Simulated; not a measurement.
Share of the 300 K lattice thermal conductivity of CdBr2 (R-3m) carried by phonons below a frequency (relaxation-time populations, LDA functional, plane-wave PAW; third-order constants from a 81-atom supercell out to 5.7 Å, harmonic mesh 6×6×6, k mesh 6×6×6, scattering mesh 15×15×15; their sum, averaged over the directions of this layered crystal, is 1.7 W/(m K)). These are populations in the relaxation-time approximation with three-phonon and isotope scattering only; the full solution with coherences gives 1.9 W/(m K) at 300 K. The cell is a database entry relaxed within its symmetry; it need not be the phase found at ambient conditions. Unless called populations, κ holds the coherence term between modes besides the Boltzmann populations.

```
ν (THz)  share (%)
-------  ---------
0.5             15
0.9             44
1.3             63
1.7             75
2.1             84
2.5             89
2.9             92
3.3             95
3.7             96
4.1             97
4.5             98
4.9             99
5.3            100
```

### Question
Below which frequency is half of the heat carried, and what fraction of the spectrum's width is that?

### Answer
About 1 THz, which is a little under a fifth of the highest frequency, 5.6 THz.

The PAW data sets were generated under PBE and serve the other functionals too.
